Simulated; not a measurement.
The reference is HfO2 (space group Pca2_1, No. 29).

```
CELL_PARAMETERS angstrom
      5.22895     0.00000     0.00000
      0.00000     5.01801     0.00000
      0.00000     0.00000     5.04222
ATOMIC_POSITIONS crystal
  Hf 0.03290 0.26755 0.24736
  Hf 0.96710 0.73245 0.74736
  Hf 0.53290 0.73245 0.24736
  Hf 0.46710 0.26755 0.74736
  O  0.36801 0.07170 0.10976
  O  0.63199 0.92830 0.60976
  O  0.86801 0.92830 0.10976
  O  0.13199 0.07170 0.60976
  O  0.23396 0.54030 0.99888
  O  0.76604 0.45970 0.49888
  O  0.73396 0.45970 0.99888
  O  0.26604 0.54030 0.49888
```

The values are results of plane-wave PAW DFT at the PBEsol level (unnamed code 420 eV), no spin-orbit coupling, earlier PAW set, not measurements.

One change was made to it. Results:

The band gap shrinks by 4.23 eV (4.36 eV → 0.13 eV); the shortest interatomic distance falls by 0.050 bohr, from 3.837 bohr to 3.787 bohr.

**Question.** Name the change that was made.
A. Hf → W
B. Hf → Mg
C. O → Cl

**Answer.** A, Hf → W. For comparison, the shortest interatomic distance in the other runs: Hf → Mg gives 3.590 bohr; O → Cl gives 4.760 bohr.

With Hf and W present, leaving out spin-orbit coupling can change the band edges. No phonon test of stability was made. As relaxed here, WO2, MgO2 and HfCl2 are hypothetical phases, not in the database extracts checked. All final runs are without spin polarisation. WO2 (to Cmc2_1), MgO2 (to I4/mmm) and HfCl2 (to Pbcn) changed shape or symmetry markedly on relaxing and may have left the parent's structure type. This is not the structure that HfO2 has at room temperature and ambient pressure. The zero or small gap of WO2 and HfCl2 can change with the level of theory.
